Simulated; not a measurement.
Model: rutile SnO2(110), 1x3 cell, 3 trilayers, lowest trilayer fixed; cell 6.8 x 9.7 Å; about 9 Å thick over the host's atoms, 18 atoms held. Calculation: PBE-D3(BJ) (plane waves to 420 eV, PAW). k mesh 2 x 2 x 1. Some slab states were started with spin and the others were run without it. No spin-orbit coupling. Results hold for this slab, coverage and mesh. Energies are static: no zero-point or thermal part. Each state was relaxed from one prepared geometry.

One SiH3 a cell is brought to rutile SnO2(110). Relaxed result near the molecule:

```
atom    x (Å)  y (Å)   z (Å)
------  -----  -----  ------
O(0)    6.768  0.036  10.478
O(4)    4.685  1.623   9.283
O(18)   6.712  3.231  10.553
Sn(19)  3.405  3.231   9.072
O(22)   4.686  4.839   9.274
O(36)   6.764  6.424  10.478
Si(a0)  5.849  3.228  11.987
H(a1)   4.367  3.252  11.690
H(a2)   6.187  4.455  12.756
H(a3)   6.152  1.977  12.731
```

Question: What is the adsorption energy against the free SiH3 and the slab before, and how much of it is dispersion?

Answer: -3.83 eV (negative: bound); the D3 term gives -0.33 eV of it, the free SiH3 being spin-polarised. Bonds to the surface: O(18)-Si(a0) 1.67 Å.
